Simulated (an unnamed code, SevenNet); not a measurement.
**How the equilibrium volume per atom of corundum Ga₂O₃ (metastable phase) moves with the method**

No measured value is used here.

```json
[
 {"level (code)": "SevenNet-l3i5", "value (Å³/atom)": "10.07"},
 {"level (code)": "LDA (unnamed code)", "value (Å³/atom)": "___"},
 {"level (code)": "BLYP (unnamed code)", "value (Å³/atom)": "10.35"},
 {"level (code)": "PBE (unnamed code)", "value (Å³/atom)": "10.06"},
 {"level (code)": "PBEsol (unnamed code)", "value (Å³/atom)": "___"},
 {"level (code)": "RPBE (unnamed code)", "value (Å³/atom)": "10.32"},
 {"level (code)": "PBE-D3(BJ) (unnamed code)", "value (Å³/atom)": "___"},
 {"level (code)": "PBEsol-D3(BJ) (unnamed code)", "value (Å³/atom)": "9.57"},
 {"level (code)": "rVV10 (unnamed code)", "value (Å³/atom)": "10.19"},
 {"level (code)": "r²SCAN-D4 (unnamed code)", "value (Å³/atom)": "9.56"}
]
```

Fill in the missing entries.


- LDA (unnamed code), value (Å³/atom): 9.41
- PBEsol (unnamed code), value (Å³/atom): 9.71
- PBE-D3(BJ) (unnamed code), value (Å³/atom): 9.89

Cutoffs differ between the levels. The unnamed code's density-functional and Hartree–Fock values are scalar-relativistic unless marked +SOC, with PAW data made under PBE.

Machine-learned potentials (SevenNet-l3i5) are trained on DFT data: a solid inside that data is no test of them.
